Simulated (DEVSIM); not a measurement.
Structure: TiN/Ta2O5/p-InP capacitor, at 300 K.

```tsv
layer (left to right)	material	thickness (nm)	Na (cm⁻³)
1	Ta2O5	15.0	-
2	InP	1300	2.3e17
```

Metal gate on the left, work function 4.7 eV. Fixed charge at the semiconductor interface 1.7e10 cm⁻² (in units of +e); interface traps 1e10 cm⁻² eV⁻¹, uniform in energy, neutral level at 0.5 of the gap above the valence band.

This is a model device: material constants are rounded textbook-type values typed into the input, and sizes, dopings and lifetimes were drawn at random. Values at 300 K.

| parameter | Ta2O5 | InP |
|---|---|---|
| gap (eV) | 4.4 | 1.344 |
| affinity (eV) | 3.3 | 4.38 |
| permittivity | 24 | 12.5 |
| Nc (cm⁻³) | - | 5.7e17 |
| Nv (cm⁻³) | - | 1.1e19 |

Simulated with DEVSIM: 1D Poisson equation in equilibrium, Boltzmann statistics, complete ionisation; no quantum confinement or tunnelling. Metal contacts follow the ideal Schottky-Mott rule: no Fermi-level pinning, no interface dipoles.

Tabulate band edges, carrier densities and field at -0.1 V on the gate.

Energies count from the Fermi level of the right contact; mesh points crowd at the junctions.

| x (μm) | Ec (eV) | Ev (eV) | n (cm⁻³) | p (cm⁻³) | field (V/cm) |
|---|---|---|---|---|---|
| 0.000 | 1.500 | -2.900 | < 1e2 | < 1e2 | 110000 |
| 0.001207 | 1.513 | -2.887 | < 1e2 | < 1e2 | 110000 |
| 0.003470 | 1.537 | -2.863 | < 1e2 | < 1e2 | 110000 |
| 0.007500 | 1.580 | -2.820 | < 1e2 | < 1e2 | 110000 |
| 0.01261 | 1.634 | -2.766 | < 1e2 | < 1e2 | 110000 |
| 0.01437 | 1.653 | -2.747 | < 1e2 | < 1e2 | 110000 |
| 0.01536 | 0.587 | -0.757 | 7.9e7 | 2100000 | 210000 |
| 0.01790 | 0.638 | -0.706 | 1.1e7 | 1.5e7 | 200000 |
| 0.02240 | 0.723 | -0.621 | 410000 | 4.0e8 | 180000 |
| 0.03247 | 0.889 | -0.455 | 660 | 2.5e11 | 150000 |
| 0.05307 | 1.123 | -0.221 | < 1e2 | 2.2e15 | 80000 |
| 0.1185 | 1.244 | -0.100 | < 1e2 | 2.3e17 | 180 |
| 0.2342 | 1.244 | -0.100 | < 1e2 | 2.3e17 | ≈ 0 |
| 0.4779 | 1.244 | -0.100 | < 1e2 | 2.3e17 | ≈ 0 |
| 0.9738 | 1.244 | -0.100 | < 1e2 | 2.3e17 | ≈ 0 |
| 1.154 | 1.244 | -0.100 | < 1e2 | 2.3e17 | ≈ 0 |
| 1.239 | 1.244 | -0.100 | < 1e2 | 2.3e17 | ≈ 0 |
| 1.280 | 1.244 | -0.100 | < 1e2 | 2.3e17 | ≈ 0 |
| 1.302 | 1.244 | -0.100 | < 1e2 | 2.3e17 | ≈ 0 |
| 1.310 | 1.244 | -0.100 | < 1e2 | 2.3e17 | ≈ 0 |
| 1.313 | 1.244 | -0.100 | < 1e2 | 2.3e17 | ≈ 0 |
| 1.315 | 1.244 | -0.100 | < 1e2 | 2.3e17 | ≈ 0 |
